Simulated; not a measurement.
Consider Bi in the A7 type structure (space group R-3m, No. 166; a = 4.5216 Å, c = 12.0282 Å (hexagonal axes); layered).

All numbers come from r2SCAN+rVV10/PAW, scalar-relativistic without spin-orbit coupling, earlier PAW set.

Base values:

Magnetic state: not spin-polarised
Shortest interatomic distance: 5.799 bohr
Density: 9.78 g/cm³
Largest site moment: 0.00 μB

Modification: every Bi is replaced by Fe, then cell and atoms are relaxed.

### Question
Estimate the effect on the magnetic state, shortest interatomic distance, density and largest site moment.

### Answer
The magnetic state changes from not spin-polarised to ferromagnetic; the shortest interatomic distance shrinks by 0.940 bohr, from 5.799 bohr to 4.859 bohr; the density falls by 2.062 g/cm³ (9.78 g/cm³ → 7.71 g/cm³); the largest site moment goes from zero to 2.92 μB.

Other magnetic orders, which the real material may have, were not ruled out. Whether these cells are dynamically stable was not tested. Fe (to Fm-3m) changed shape or symmetry markedly on relaxing and may have left the parent's structure type. This is not the structure that Fe has at room temperature and ambient pressure.
